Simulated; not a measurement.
**CsPbBr3, response to strain**

Start from CsPbBr3 in the cubic perovskite structure (space group Pm-3m, No. 221; a = 6.003 Å). Axes: x, y, z lie along the cube axes.

Strains are applied to the cell and any free atomic positions relax; under biaxial strain the out-of-plane vector relaxes too; under stress the whole cell relaxes.

All numbers come from PBE, no spin-orbit coupling.

Notes on the quantities. energy relative to the base: free energy F.

```json
[
 {"change": "base", "gap character": "direct at R", "band gap": "1.78 eV", "energy relative to the base": "0 meV/atom"},
 {"change": "biaxial strain −3.30 %, plane normal [111], relaxed out of plane", "gap character": "direct at T", "band gap": "1.64 eV", "energy relative to the base": "+5.9 meV/atom"},
 {"change": "biaxial strain +2.32 %, plane normal [111], relaxed out of plane", "gap character": "direct at T", "band gap": "1.74 eV", "energy relative to the base": "+2.8 meV/atom"},
 {"change": "isotropic strain −0.92 %", "gap character": "direct at R", "band gap": "1.68 eV", "energy relative to the base": "+2.0 meV/atom"},
 {"change": "isotropic strain −0.83 %", "gap character": "direct at R", "band gap": "1.69 eV", "energy relative to the base": "+1.6 meV/atom"},
 {"change": "uniaxial strain ε_zz = −5.21 %", "gap character": "direct at A", "band gap": "1.42 eV", "energy relative to the base": "+19 meV/atom"},
 {"change": "tensor shear ε_yz = +1.63 %", "gap character": "direct at T", "band gap": "1.74 eV", "energy relative to the base": "+0.6 meV/atom"},
 {"change": "uniaxial stress, 0.5 GPa tension along x", "gap character": "direct at A", "band gap": "1.75 eV", "energy relative to the base": "+0.9 meV/atom"}
]
```

With Pb present, leaving out spin-orbit coupling can change the band edges. Stability under load was not tested beyond the relaxation. Many cubic perovskites are stable only at high temperature; tilts and polar distortions were not tested. This is not the structure that CsPbBr3 has at room temperature and ambient pressure. Labels are those of the standard path for the cell's own space group.
